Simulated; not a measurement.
Start from Ti (space group P6/mmm, No. 191; a = 4.581 Å, c = 2.832 Å; a cell from a computed database, its experimental status unchecked; relaxed with 0.1 eV smearing).

Method: PBE, scalar-relativistic without spin-orbit coupling, earlier PAW set.

Base values:

| Quantity | Value |
|---|---|
| Pressure | 0.0 GPa |
| Band gap | zero |

It is then changed as follows: an isotropic linear strain of +3.83 %; the atoms relax in the strained cell.

Question: What does the calculation give for the energy relative to the base after the change?

Answer: The energy goes up by 71 meV/atom.

Question: Estimate the effect on the pressure.

Answer: The pressure (mean of the normal stresses, compression positive) goes from zero to -10.2 GPa.

Question: How does this affect the band gap?

Answer: The band gap is still zero.

No phonon test of stability was made. All final runs are without spin polarisation. This is not the structure that Ti has at room temperature and ambient pressure.
